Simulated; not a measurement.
## S on the 1x1 (0001) surface of hcp Co, ferromagnetic, one in a 1x1 cell, started at the site 'hollow Co-Co-Co over Co at depth 2.0 Å'

Method: PBE (plane waves to 420 eV, PAW).

Set-up: 5 atoms, 6.0 Å thick at the start under the adsorbate (thin: gaps and levels are the slab's own); mesh 14x14x1; 0.1 eV smearing; dipole correction on; 2 atoms held, the rest relaxed; start symmetry kept, larger cells not searched; spin-polarised, no spin-orbit, no U, no dispersion correction. At the end it is bonded to 3 Co. In PBE it is, or lies within 0.03 eV of, the lowest of the starts that converged.

```json
{
 "adsorption energy against ⅛ S8(g)": "0.098 eV",
 "work_function_of_the_top_face": "4.08 eV",
 "change_of_the_work_function": "-0.89 eV",
 "change_of_the_step_from_the_bottom_to_the_top_vacuum_level_against_the_clean_slab": "-0.89 eV",
 "energy_released_by_relaxation": "0.095 eV",
 "height of the binding atom over the mean of the host atoms within 0.3 Å of the top one": "1.704 Å",
 "magnetic_moment_of_the_cell": "6.01 μB",
 "distance from the binding atom to the nearest periodic image of each host atom of the cell, the three shortest": "Co at 2.23 Å, Co at 3.77 Å, Co at 5.98 Å",
 "largest_move_of_a_host_atom": "0.08 Å",
 "cost": "very roughly 2.0 core-minutes"
}
```

A negative adsorption energy means that the adsorbate is more stable on the surface than in its reference.
